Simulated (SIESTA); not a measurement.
**Input and output of a self-consistent single point for MoSi₂ (I4mm, 3 atoms in the cell) (SIESTA)**

Method: GGA PBE, numerical atomic orbitals DZP, PseudoDojo PBE standard norm-conserving potentials (rewritten from UPF to PSML) (SIESTA).

Input as run:

```
# files in the folder: Si.psml Mo.psml (PseudoDojo PBE standard)
SystemName  MoSi2
SystemLabel MoSi2

NumberOfAtoms                3
NumberOfSpecies              2
%block ChemicalSpeciesLabel
  1 14 Si
  2 42 Mo
%endblock ChemicalSpeciesLabel
LatticeConstant              4.511387 Ang
%block LatticeVectors
    -0.353987587    0.353987587    0.865670580
     0.353987587   -0.353987587    0.865670580
     0.353987587    0.353987587   -0.865670580
%endblock LatticeVectors
AtomicCoordinatesFormat      Bohr
%block AtomicCoordinatesAndAtomicSpecies
    -0.000000000    0.000000000    9.909998490  1
    -0.000000000    0.000000000    4.944659740  1
     0.000000000    0.000000000    0.000000000  2
%endblock AtomicCoordinatesAndAtomicSpecies

XC.functional                GGA
XC.authors                   PBE
PAO.BasisSize                DZP
PAO.EnergyShift              0.005 Ry
MeshCutoff                   400 Ry
%block kgrid.MonkhorstPack
    7   0   0  0.0
    0   7   0  0.0
    0   0   7  0.0
%endblock kgrid.MonkhorstPack
OccupationFunction           MP
OccupationMPOrder            0
ElectronicTemperature        1160.45 K

MaxSCFIterations             150
SCF.Mixer.Method             Pulay
SCF.Mixer.Weight             0.2
SCF.Mixer.History            8
SCF.DM.Tolerance             1.0E-04
Diag.ParallelOverK           true
WriteForces                  true
```

Output, abridged:

```
reinit: Reading from file input.fdf

reinit: System Name: MoSi2
reinit: System Label: MoSi2

coor:   Atomic-coordinates input format  =     Cartesian coordinates
coor:                                            (in Bohr units)

siesta: Atomic coordinates (Bohr) and species
siesta:     -0.00000   0.00000   9.91000  1        1
siesta:     -0.00000   0.00000   4.94466  1        2
siesta:      0.00000   0.00000   0.00000  2        3

siesta: System type = bulk

initatomlists: Number of atoms, orbitals, and projectors:      3    45    54

siesta: ******************** Simulation parameters ****************************
redata: Spin configuration                          = none
redata: Time-Reversal Symmetry                      = T
redata: Number of Atomic Species                    =        2
redata: Mesh Cutoff                                 =   400.0000 Ry
redata: Net charge of the system                    =     0.0000 |e|
redata: Min. number of SCF Iter                     =        0
redata: Max. number of SCF Iter                     =      150
redata: SCF convergence failure will abort job
redata: SCF mix quantity                            = Hamiltonian
redata: Mix DM or H after convergence               =   F
redata: Recompute H after scf cycle                 =   F
redata: Mix DM in first SCF step                    =   T
redata: No kicks to SCF
redata: DM Mixing Weight for Kicks                  =     0.5000
redata: Require Harris convergence for SCF          =   F
redata: Harris energy tolerance for SCF             =     0.000100 eV
redata: Require DM convergence for SCF              =   T
redata: DM tolerance for SCF                        =     0.000100
redata: Require EDM convergence for SCF             =   F
redata: EDM tolerance for SCF                       =     0.001000 eV
redata: Require H convergence for SCF               =   T
redata: Hamiltonian tolerance for SCF               =     0.001000 eV
redata: Require (free) Energy convergence for SCF   =   F
redata: (free) Energy tolerance for SCF             =     0.000100 eV
redata: Using DFT-D3 dispersion                     =   F
redata: Using Saved Data (generic)                  =   F
redata: Method of Calculation                       = Diagonalization
redata: Electronic Temperature                      =  1160.4500 K
redata: Number of TDED substeps                     =        3
redata: Dynamics option                             = Single-point calculation
redata: Save all siesta data in one NC              =   F
redata: ***********************************************************************

%block SCF.Mixers
  Pulay
%endblock SCF.Mixers

%block SCF.Mixer.Pulay
  # Mixing method
  method pulay
  variant stable

  # Mixing options
  weight 0.2000
  weight.linear 0.2000
  history 8
%endblock SCF.Mixer.Pulay

DM_history_depth set to one: no extrapolation allowed by default for geometry relaxation
Size of DM history Fstack: 1
Total number of electrons:    22.000000
Total ionic charge:    22.000000

* ProcessorY, Blocksize:    1  46

* Orbital distribution balance (max,min):    45    45

 Kpoints in:          196 . Kpoints trimmed:          172

siesta: k-grid: Number of k-points = 172
siesta: k-points from Monkhorst-Pack grid
siesta: k-cutoff (effective) =    11.179 Ang
siesta: k-point supercell and displacements
siesta: k-grid:     7     0     0      0.000
siesta: k-grid:     0     7     0      0.000
siesta: k-grid:     0     0     7      0.000

diag: Algorithm                                     = D&C
diag: Parallel over k                               =   F
diag: Use parallel 2D distribution                  =   F
diag: Parallel block-size                           = 46
diag: Parallel distribution                         =     1 x     1
diag: Used triangular part                          = Lower
diag: Absolute tolerance                            =  0.100E-15
diag: Orthogonalization factor                      =  0.100E-05
diag: Memory factor                                 =  1.0000

superc: Internal auxiliary supercell:     7 x     7 x     9  =     441
superc: Number of atoms, orbitals, and projectors:   1323  19845  23814

                        Single-point calculation

superc: Internal auxiliary supercell:     7 x     7 x     9  =     441
superc: Number of atoms, orbitals, and projectors:   1323  19845  23814

outcell: Unit cell vectors (Ang):
       -1.596975    1.596975    3.905375
        1.596975   -1.596975    3.905375
        1.596975    1.596975   -3.905375

outcell: Cell vector modules (Ang)   :    4.511387    4.511387    4.511387
outcell: Cell angles (23,13,12) (deg):    138.5372    138.5372     60.0813
outcell: Cell volume (Ang**3)        :     39.8400
new_DM -- step:     1
Initializing Density Matrix...

Attempting to read DM from file... Failed...
DM filled with atomic data:

InitMesh: MESH = 48 x 48 x 36 = 82944
InitMesh: Mesh cutoff (required, used) =   400.000   494.505 Ry

stepf: Methfessel-Paxton step function
       Using Hermite-Gauss polynomials of order  0

        iscf     Eharris(eV)        E_KS(eV)     FreeEng(eV)     dDmax    Ef(eV) dHmax(eV)
   scf:    1    -2106.846393    -2138.066548    -2138.071939  0.647444 -4.202057 12.076957
   scf:    2    -2145.419529    -2143.099970    -2143.101533  0.245343 -4.985627  2.676719
   scf:    3    -2143.354886    -2143.291238    -2143.292811  0.075965 -5.129254  0.472790
   scf:    4    -2143.331788    -2143.315994    -2143.317567  0.096775 -5.217786  0.287485
   scf:    5    -2143.286031    -2143.307994    -2143.309564  0.048419 -5.299277  0.558819
   scf:    6    -2143.315491    -2143.318122    -2143.319695  0.021839 -5.253463  0.140345
   scf:    7    -2143.319101    -2143.318710    -2143.320283  0.002936 -5.259880  0.054137
   scf:    8    -2143.318834    -2143.318779    -2143.320352  0.001761 -5.263286  0.028879
   scf:    9    -2143.318826    -2143.318813    -2143.320386  0.000684 -5.264674  0.002812
   scf:   10    -2143.318814    -2143.318814    -2143.320387  0.000048 -5.264735  0.001295
   scf:   11    -2143.318814    -2143.318814    -2143.320387  0.000025 -5.264781  0.000094

SCF Convergence by DM+H criterion
max |DM_out - DM_in|         :     0.0000253309
max |H_out - H_in|      (eV) :     0.0000940900
SCF cycle converged after 11 iterations

Using DM_out to compute the final energy and forces

siesta: E_KS(eV) =            -2143.3188

siesta: E_KS - E_eggbox =     -2143.3188

siesta: Atomic forces (eV/Ang):
     1    0.000097    0.000097   -0.625194
     2   -0.000351   -0.000351    0.271407
     3   -0.000013   -0.000013    0.353032
   Tot   -0.000268   -0.000268   -0.000755
   Max    0.625194
   Res    0.255856    sqrt( Sum f_i^2 / 3N )
   Max    0.625194    constrained

Stress tensor Voigt[x,y,z,yz,xz,xy] (kbar):      -51.83      -51.83      -63.77        0.01        0.01        0.04
(Free)E + p*V (eV/cell)    -2141.9326
Target enthalpy (eV/cell)    -2143.3204

siesta: Program's energy decomposition (eV):
siesta: Ebs     =      -515.245147
siesta: Eions   =      3776.713152
siesta: Ena     =      1007.930713
siesta: Ekin    =       698.622775
siesta: Enl     =       262.765950
siesta: Eso     =         0.000000
siesta: Edftu   =         0.000000
siesta: DEna    =        32.862313
siesta: DUscf   =         1.043406
siesta: DUext   =         0.000000
siesta: Ex      =      -336.237552
siesta: Ec      =       -33.593267
siesta: Exc     =      -369.830819
siesta: Eharris =     -2143.318814
siesta: Etot    =     -2143.318814
siesta: FreeEng =     -2143.320387

siesta: Atomic forces (eV/Ang):
siesta:      1    0.000097    0.000097   -0.625194
siesta:      2   -0.000351   -0.000351    0.271407
siesta:      3   -0.000013   -0.000013    0.353032
siesta: ----------------------------------------
siesta:    Tot   -0.000268   -0.000268   -0.000755

siesta: Stress tensor (static) (eV/Ang**3):
siesta:    -0.032350    0.000028    0.000005
siesta:     0.000028   -0.032350    0.000005
siesta:     0.000005    0.000005   -0.039805

siesta: Cell volume =         39.839967 Ang**3

siesta: Pressure (static):
siesta:                Solid            Molecule  Units
siesta:           0.00037940          0.00061327  Ry/Bohr**3
siesta:           0.03483485          0.05630797  eV/Ang**3
siesta:          55.81157612         90.21531633  kBar
```

The run converged in 11 iterations.

The starting cell has typed, rounded lattice constants, without a prior relaxation at this level. Its lattice was rescaled by up to half a per cent. One atom was moved a little off its site on purpose. Spin polarisation is off. Values carry the incompleteness of an atom-centred basis. With a pressure of about 6 GPa the cell is away from its equilibrium volume at this level.

Cost on one core of a shared machine: roughly 80 s.
